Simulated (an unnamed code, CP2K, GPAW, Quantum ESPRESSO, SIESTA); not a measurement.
## Ga₂HgTe₄ (I-4, 7 atoms in the cell) computed with different codes at matched settings

Self-consistent single point.

```
CELL_PARAMETERS angstrom
     -3.10161     3.10161     5.95895
      3.10161    -3.10161     5.95895
      3.10161     3.10161    -5.95895
ATOMIC_POSITIONS crystal
  Ga 0.50000 0.50000 0.00000
  Ga 0.25000 0.75000 0.50000
  Hg 0.00000 0.00000 0.00000
  Te 0.60794 0.13692 0.02048
  Te 0.86308 0.88356 0.47102
  Te 0.11644 0.58746 0.97952
  Te 0.41254 0.39206 0.52898
```

All programs got the same cell, k-point mesh and kind of occupations (in the unnamed code's words: kpoints.mp_grid.grid = 3 3 3; scf.occupations.method = fermi_dirac; scf.occupations.width = 0.01 eV); potentials, basis and cutoffs are each program's usual ones.

```json
[
 {"code": "SIESTA", "model": "GGA PBEsol, numerical atomic orbitals DZP, PseudoDojo PBEsol standard norm-conserving potentials (rewritten from UPF to PSML)", "pressure (GPa)": "-0.25", "largest force (eV/Å)": "0.394", "gap on the mesh (eV)": "0.741", "k-points": "14", "cutoff": "grid 350 Ry"},
 {"code": "CP2K", "model": "PBEsol, GPW, DZVP-MOLOPT-SR-GTH basis, GTH-PBE potentials (GTH_POTENTIALS)", "pressure (GPa)": "0.19", "largest force (eV/Å)": "0.242", "gap on the mesh (eV)": "0.742", "k-points": "14", "cutoff": "grid 600 Ry"},
 {"code": "GPAW", "model": "PBEsol, GPAW PAW datasets PBEsol (made by gpaw-setup)", "pressure (GPa)": "-0.98", "largest force (eV/Å)": "0.086", "gap on the mesh (eV)": "0.718", "k-points": "6", "cutoff": "600 eV"},
 {"code": "unnamed code", "model": "PBEsol, default PAW files made with PBE", "pressure (GPa)": "-0.99", "largest force (eV/Å)": "0.082", "gap on the mesh (eV)": "0.681", "k-points": "6", "cutoff": "default"},
 {"code": "Quantum ESPRESSO", "model": "PBEsol, GBRV 1.5 ultrasoft (PBESOL) pseudopotentials", "pressure (GPa)": "-0.88", "largest force (eV/Å)": "0.112", "gap on the mesh (eV)": "0.666", "k-points": "6", "cutoff": "50 Ry"}
]
```

Gaps are read on the mesh.

The spread over the programs that give each value: gap on the mesh within 0.076 eV.

The starting cell comes from a database of computed structures (which also holds hypothetical and non-ambient phases and stackings), without a prior relaxation at this level. On the unnamed code's run: Spin-orbit coupling is off.

Why do the programs differ, and what cannot be compared?

Differences of this kind can come from the potentials, where these differ, and from what each basis and cutoff leave unconverged. The valence holds different numbers of electrons (SIESTA 110, CP2K 62, GPAW 48, the unnamed code 110, Quantum ESPRESSO 74). The zero of total energies and Fermi levels follows the potentials and each program's conventions, so they are not compared here. SIESTA and CP2K use small atom-centred bases, whose incompleteness enters pressures, forces and empty levels differently from a plane-wave cutoff. The unnamed code's pressure is given at a fixed set of plane waves, as the other plane-wave codes print theirs. The programs reduce the same mesh by symmetry to different extents, which changes the work and not the result. In the pressure, CP2K (by 1.16) lies more than 1 GPa from the median of the plane-wave programs. In the force vectors, SIESTA (by 0.314) and CP2K (by 0.176) lie more than 0.08 eV/Å from the median of the plane-wave programs.

Left out of this page: ABINIT and FLEUR (stopped by limits of time or memory).

Keys are those of the unnamed code.
